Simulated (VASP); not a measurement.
CdI2: energy against strain

CdI2 (1T layered, P-3m1, 40.101 Å³/atom and stress up to 0.19 GPa in the relaxed cell, c along z) under a strain ε along c (axis z), the other axes held. PBE in VASP (plane waves, PAW), 480 eV, 8×8×6 Γ-centred mesh, Gaussian smearing 0.05 eV; ions are relaxed, or left where forces stay under 0.02 eV/Å, within the symmetry of each cell. Against the start cell, which lies near the measured one, the relaxed cell differs by 12.6 % in volume and 8.0 % in c; the values below rest on it. That relaxation stopped short of the minimum along c: the energy still falls as c is stretched, so the curvature at zero strain is that of this slightly compressed cell, stiffer than at the PBE minimum.

Here s stands for strain and y for E less E0.

```
strain (%)  E less E0 (meV/atom)
----------  --------------------
-1.50                       0.85
-0.50                       0.24
0.00                        0.00
0.50                       -0.21
1.50                       -0.55
3.00                           ?
```

Q: Fit y against s with a parabola, and predict the withheld value at s = 3.00.

A: Least squares gives y = -0.001 - 0.4650·s + 0.0671·s². Residuals (row less fit): 0.003, -0.008, 0.001, 0.007, -0.002; standard error 0.008 (degrees of freedom: 2). Twice the quadratic coefficient over the volume, 2 × 0.0671 meV × 10⁴ × 0.1602 / 40.101 Å³, gives, for this slightly compressed cell, C33 = 5.4 ± 0.3 GPa (± standard error of the fit, which holds the terms cut off). At the withheld row, y = -0.001 - 0.4650 × 3.0 + 0.0671 × 3.0² = -0.792 meV/atom. The calculation gives -0.86 meV/atom, 0.068 meV/atom below the prediction (4.0 % of the range of y in the table). The row lies outside the fitted rows, so this is an extrapolation. From the scatter of the fitted rows alone, a prediction at this place has a standard error of 0.031 meV/atom, so the miss is 2.2 times that.

A polynomial of degree 3 through the 10 other runs of the series gives -0.87 there, so most of the miss is curvature that the fit leaves out. Spin-orbit coupling is left out, which can shift these values for the heavy elements here. For CdI2: without a dispersion term in the relaxation, distances and binding between the weakly bound layers, chains or molecules are unreliable, and so is what depends on them. Rows are the converged runs of the series near zero and its far end, less any whose ions stayed unrelaxed beside relaxed ones; series whose fitted rows scatter by over a few per cent of the range, as at a crossing or softening among them, aren't shown in this form. Most that stay on the fit to the last digits aren't either.
